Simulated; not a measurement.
cubic perovskite KNbO3, (001) cell, strained to SrHfO3 (KNbO3 held in this type, which need not be the stable form; untilted and non-polar, as the cell's symmetry holds it, where a distortion can lie lower; held in plane at the lattice of SrHfO3): strain +3.08 and +3.08 % in plane, -1.09 % along the normal after relaxing.

```
CELL_PARAMETERS angstrom
      4.15038     0.00000     0.00000
      0.00000     4.15038     0.00000
      0.00000     0.00000     3.98245
ATOMIC_POSITIONS crystal
  K  0.00000 0.00000 0.00000
  O  0.50000 0.50000 0.00000
  Nb 0.50000 0.50000 0.50000
  O  0.50000 0.00000 0.50000
  O  0.00000 0.50000 0.50000
```

Values marked by level come from PBE (plane waves to 420 eV, PAW); HSE06 (plane waves to 420 eV, PAW). Geometries and values that name no level are of the first. Spin–orbit coupling is left out; the runs are not spin-polarised; PBE gaps are too small against experiment. Its k-point mesh 8×8×8, Fermi–Dirac width 0.01 eV. HSE06 ran on meshes of its own (5×5×5); its edges and gaps are taken over the mesh and over extra points off it, mostly where PBE has its edges.

All levels ran on one geometry.

```csv
level,mesh,gap (eV),valence edge over the mean potential (eV),conduction edge (eV)
PBE,8×8×8,1.37,3.57,4.93
HSE06,5×5×5,___,___,___
```

Q: Complete the blanks.

A: 
- HSE06, gap (eV): 2.54
- HSE06, valence edge over the mean potential (eV): 2.54
- HSE06, conduction edge (eV): 5.08
